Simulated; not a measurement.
**CsSnI3: strain along the normal**

CsSnI3 (cubic perovskite, Pm-3m, 43.862 Å³/atom at rest) under an equal strain ε in the (111) plane with the normal axis free, as in a coherent film. LDA in a plane-wave DFT program (PAW, default set), 420 eV, 8×8×8 Γ-centred mesh, Fermi-Dirac smearing 0.05 eV; ions are relaxed within the symmetry of each cell.

Here s stands for strain and y for normal strain.

| strain (%) | normal strain (%) |
|---|---|
| -2.50 | ? |
| -1.00 | 1.35 |
| -0.50 | 0.68 |
| 0.00 | 0.00 |
| 0.50 | -0.66 |
| 1.00 | -1.33 |

The 5 complete rows are fitted with a straight line, y against s. Means: s 0, y 0.008. About the means, the sum of products is -3.3500 and the sum of squares of s is 2.5000; the slope is their ratio. Least squares gives y = 0.008 - 1.3400·s. Residuals (row less fit): 0.002, 0.002, -0.008, 0.002, 0.002; standard error 0.005 (degrees of freedom: 3). The slope, -1.34, is the elastic response of the normal axis.

Estimate the missing y (s = -2.50); what did the run itself give?

y = 0.008 - 1.3400 × (-2.5) = 3.358%. The calculation gives 3.45%, 0.092% above the prediction (1.9 % of the range of y in the table once this row is filled in). The row lies outside the fitted rows, so this is an extrapolation. The fitted rows lie close to the line, the middle one just below it and the others just above.

One order more, fitted to all 11 runs of the series, follows each within 0.02, so most of the miss is the next term, curvature. This level leaves no gap over 0.05 eV at strain -2.50, -1.00, -0.50, 0.00, 0.50, where the mesh may be coarse. The primitive cell can neither tilt nor turn polar against its symmetry, as such crystals can under strain. CsSnI3 is here the ideal cubic form; the compound distorts at low or room temperature. Rows are the converged runs of the series near zero and its far end; series whose fitted rows scatter by over a few per cent of the range, as at a crossing or softening among them, aren't shown in this form. Most that stay on the fit to the last digits aren't either.
